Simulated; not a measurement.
The parent structure is BN in the zinc blende structure (space group F-43m, No. 216; a = 3.625 Å).

(Cell as relaxed with PBE.)

Levels (PAW): PBE (420 eV, scalar-relativistic without spin-orbit coupling); PBEsol (420 eV, no spin-orbit coupling).

Each level relaxes its own structure.

```json
[
 {"base": "volume per atom", "PBE": "5.95 Å³", "PBEsol": "5.86 Å³"},
 {"base": "lattice parameter a", "PBE": "3.625 Å", "PBEsol": "3.606 Å"},
 {"base": "band gap", "PBE": "4.46 eV", "PBEsol": "4.30 eV"}
]
```

One thing is altered: every N is replaced by Bi, then cell and atoms are relaxed.

| quantity | PBE | PBEsol |
|---|---|---|
| band gap | 0.15 eV | … |
| shift of the gap caused by the change | -4.31 eV | … |
| shortest interatomic distance | 2.391 Å | … |

Problem. Predict the PBEsol column.

Solution. 
- band gap, PBEsol: 0.45 eV
- shift of the gap caused by the change, PBEsol: -3.85 eV
- shortest interatomic distance, PBEsol: 2.362 Å

PBE's band gap lies 0.291 eV below PBEsol's; PBE's shift of the gap caused by the change lies 0.46 eV below PBEsol's; PBE's shortest interatomic distance lies 0.029 Å above PBEsol's (1.2 %). Neither level is exact; PBEsol is the comparison here, not a measurement.

Spin-orbit coupling, missing from the scalar runs, can matter with Bi. Whether these cells are dynamically stable was not tested. As relaxed here, BiB is a hypothetical phase, not in the database extracts checked. A zero or small gap of BiB can be the functional's error rather than a property of the material.
